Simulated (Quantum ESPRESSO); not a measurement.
Short convergence ladders for SnTe (I4mm, 2 atoms in the cell)

```
CELL_PARAMETERS angstrom
      2.22329    -2.22329     3.14420
      2.22329     2.22329     3.14420
     -2.22329    -2.22329     3.14420
ATOMIC_POSITIONS crystal
  Sn 0.01590 0.99205 0.99205
  Te 0.00000 0.50000 0.50000
```

Base method: PBEsol, PSlibrary ultrasoft (PBE) pseudopotentials (plane waves; Quantum ESPRESSO).

Base settings: ecutwfc = 55 Ry; ecutrho = 330 Ry; occupations = smearing; smearing = fermi-dirac; degauss = 0.000734986 Ry; input_dft = pbesol; potentials = {Sn: Sn.pbe-dn-rrkjus_psl.1.0.0.UPF, Te: Te.pbe-n-rrkjus_psl.1.0.0.UPF}; K_POINTS = automatic 3 3 3 0 0 0; conv_thr = 1e-10 Ry; mixing_beta = 0.4.

The count of work is k-points × plane waves × bands × iterations; it is no time. 

**The cutoff for other potential files**

Level: DFT, PBEsol, plane waves, PseudoDojo standard norm-conserving (PBESOL) pseudopotentials.

In this ladder: ecutrho = default; input_dft = default; pseudopotentials = {Sn: Sn.upf, Te: Te.upf}.

The second cell is the first with its lattice scaled by 0.98.

The mesh stays at the base's, so the ladder's end is converged at best in this setting alone.

Only quantities that move along the ladder and can be compared are tabulated.

| ecutwfc | free energy less the last step's (meV/atom) | energy of the compressed cell less the first (meV/atom) | pressure (GPa) | largest difference of a force vector from the last step's (eV/Å) | gap on the mesh (eV) | count of work / last |
|---|---|---|---|---|---|---|
| 38 Ry | 19622.76 | 79.75 | -434.09 | 0.019 | 1.611 | 0.12 |
| 47 Ry | 3398.29 | 22.83 | -120.57 | 0.001 | 1.579 | 0.16 |
| 59 Ry | 137.19 | 23.12 | -9.17 | 0.001 | 1.564 | 0.21 |
| 72 Ry | 1.87 | 17.15 | -0.14 | 0.000 | 1.563 | 0.31 |
| 85 Ry | 1.21 | 17.13 | -0.11 | 0.000 | 1.563 | 0.40 |
| 102 Ry | 0.87 | 17.14 | -0.11 | 0.000 | 1.563 | 0.47 |
| 128 Ry | 0.38 | 17.12 | -0.10 | 0.000 | 1.563 | 0.66 |
| 170 Ry | 0.00 | 17.11 | -0.10 | 0.000 | 1.563 | 1.0 |

The gap on the mesh is no band gap of SnTe: the Γ-centred 3×3×3 mesh misses the L point, near which rock-salt SnTe has its narrow gap, so the values are far too large. They only show how the gap moves with the cutoff.

State of the free energy at the end of the ladder: still drifting one way, by 0.87 meV/atom over the last two steps, so the last step is no safe reference.

Coarsest ecutwfc that holds the energy of the compressed cell less the first within 0.2 meV/atom of the last step, with all finer ones: 72 Ry, at 0.31 of the last step's count of work; the step before is off by 6.0 meV/atom.

Coarsest ecutwfc that holds the pressure within 0.1 GPa of the last step, with all finer ones: 72 Ry, at 0.31 of the last step's count of work; the step before is off by 9.1 GPa.

The energy difference between the two cells stays within 1 meV/atom of the last step's from 72 Ry on, the total only from 102 Ry on: much of the error is common to both cells and cancels.

Two neighbours can agree and both be off: 47 Ry and 59 Ry differ by 0.29 meV/atom in the energy of the compressed cell less the first, yet lie about 6.0 meV/atom from the last step.

At the lowest cutoff the pressure lies 434 GPa under the last step's, the usual sign of Pulay stress in an incomplete plane-wave basis.

**The density cutoff**

The second cell is the first with its lattice scaled by 0.98.

The mesh stays at the base's, so the ladder's end is converged at best in this setting alone.

Only quantities that move along the ladder and can be compared are tabulated.

```tsv
ecutrho	free energy less the last step's (meV/atom)	energy of the compressed cell less the first (meV/atom)	pressure (GPa)
110 Ry	-32.68	27.11	0.49
165 Ry	-2.68	20.05	-0.52
220 Ry	-0.46	19.82	-0.57
275 Ry	-0.12	19.81	-0.56
330 Ry	-0.10	19.81	-0.56
440 Ry	-0.02	19.80	-0.57
550 Ry	-0.01	19.80	-0.57
660 Ry	0.00	19.80	-0.57
880 Ry	0.00	19.80	-0.57
```

Coarsest ecutrho that holds the pressure within 0.2 GPa of the last step, with all finer ones: 165 Ry; the step before is off by 1.1 GPa.

Coarsest ecutrho that holds the energy of the compressed cell less the first within 1 meV/atom of the last step, with all finer ones: 165 Ry; the step before is off by 7.3 meV/atom.

Coarsest ecutrho that holds the free energy within 0.5 meV/atom of the last step, with all finer ones: 220 Ry; the step before is off by 2.7 meV/atom.

The energy difference between the two cells stays within 1 meV/atom of the last step's from 165 Ry on, the total only from 220 Ry on: much of the error is common to both cells and cancels.

On the base run: the starting cell has typed, rounded lattice constants, without a prior relaxation at this level. Its lattice was rescaled by up to half a per cent. One atom was moved a little off its rock-salt site on purpose, which lowers the symmetry to I4mm. Spin-orbit coupling is off.
